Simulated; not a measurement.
# Molecular dynamics of Si₁₅As, 1840 K

System: composition Si15As, cell Si60As4, held well above this temperature first, and at 1840 K still above the measured melting point of pure silicon [in the run: it was liquid; mean temperature 1821 K (target 1840 K); density 2.56 g/cm³; mean pressure -0.5 GPa against a target of 0].

The numbers are results of PBE (plane waves, PAW), not measurements.

```
Quantity                                                           Result
-----------------  ------------------------------------------------------
number of atoms                                                        64
time step                                   2.0 fs; target pressure 0 GPa
sampled time       6.1 ps (NVE); in preparation the cell's shape was held
plane-wave cutoff                                                  420 eV
k-points                                       one point, (1/4, 1/4, 1/4)
Fermi-Dirac width                                                0.159 eV
spin                                not polarised; no spin-orbit coupling
```

```json
{
 "mean_temperature": "1821 ± 8 K",
 "mean_pressure": "-0.52 ± 0.06 GPa",
 "volume_per_atom": "20.1 Å³",
 "density": "2.56 g/cm³",
 "first peak of g(As-As)": "2.66 Å, height 2.4",
 "first minimum of g(As-As)": "near 3.2 Å",
 "first peak of g(As-Si)": "2.50 Å, height 1.7",
 "first minimum of g(As-Si)": "near 3.3 Å",
 "first peak of g(Si-Si)": "2.47 Å, height 2.2",
 "first minimum of g(Si-Si)": "near 3.2 Å",
 "coordination of As (bonds up to As-As 3.18, As-Si 3.26 Å)": "5.8 (5-fold 30 %, 6-fold 28 %, 7-fold 22 %)",
 "coordination of Si (bonds up to As-Si 3.26, Si-Si 3.22 Å)": "6.4 (6-fold 30 %, 7-fold 27 %, 5-fold 18 %)",
 "As-Si-Si angle": "mean 101°, spread 32°, most frequent near 88°",
 "Si-Si-Si angle": "mean 99°, spread 33°, most frequent near 56°",
 "Si-As-Si angle": "mean 98°, spread 33°, most frequent near 94°",
 "state": "all species diffuse (liquid)",
 "diffusion coefficient of Si (no finite-size correction)": "27 × 10⁻⁵ cm²/s (± 4)",
 "mean frequency of the atoms' velocity spectrum (diffusive motion included)": "4.9 THz"
}
```

Preparation at the same level, by Langevin dynamics: ease 0.15 ps at 1420 K; melt 0.76 ps at 2839 K, volume free at 4 GPa; cool 0.26 ps from 2839 to 1920 K (3500 K/ps); cool 0.65 ps from 1920 to 1840 K (120 K/ps), volume free; settle 1.67 ps at 1840 K, volume free; hold 0.38 ps at 1840 K. The solute's share, one atom in sixteen, is far above doping levels in devices. The cell wasn't fully relaxed to the target pressure: the run's mean is -0.5 GPa. On the run's last frame a denser k-mesh moved the forces by 0.098 eV/Å rms, the static pressure by 0.10 GPa and the free energy by 7 meV/atom, which is about how far such values are converged. Warnings of the run: stress scf threshold loose, symmetry auto disabled.

Averages come from a short run of a small periodic cell. With only four As atoms in it, the As-As peak and the most frequent Si-As-Si angle are rough.
